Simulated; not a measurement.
**AlP (model structure, within 0.1 Å of Fm-3m, No. 225, 8 atoms in the cell): properties by level of theory**

```
level (code)     bulk modulus B0 (GPa)  cohesive energy (eV/atom)
---------------  ---------------------  -------------------------
LDA                       111                        [?]
PBE                       102                       3.80
PBEsol                    [?]                       4.22
```

Some entries are withheld; supply them.


- LDA, cohesive energy (eV/atom): 4.59
- PBEsol, bulk modulus B0 (GPa): 109

Caveats: the bulk modulus is −V dP/dV from two cells at ±2 % in volume, scaled uniformly from the relaxed cell with fractional positions kept (LDA, PBE, PBEsol). The program's density-functional and Hartree–Fock values are scalar-relativistic unless marked +SOC, with PAW data made under PBE.

Unless a cell is named, each level is at its own relaxed cell (LDA 15.66, PBE 16.30, PBEsol 15.94 Å³/atom).

Computed values are for the static lattice.

A model structure was made by putting elements into a prototype or built by hand; it is no filed structure, need not be a known phase, and can be a saddle point held by its symmetry.
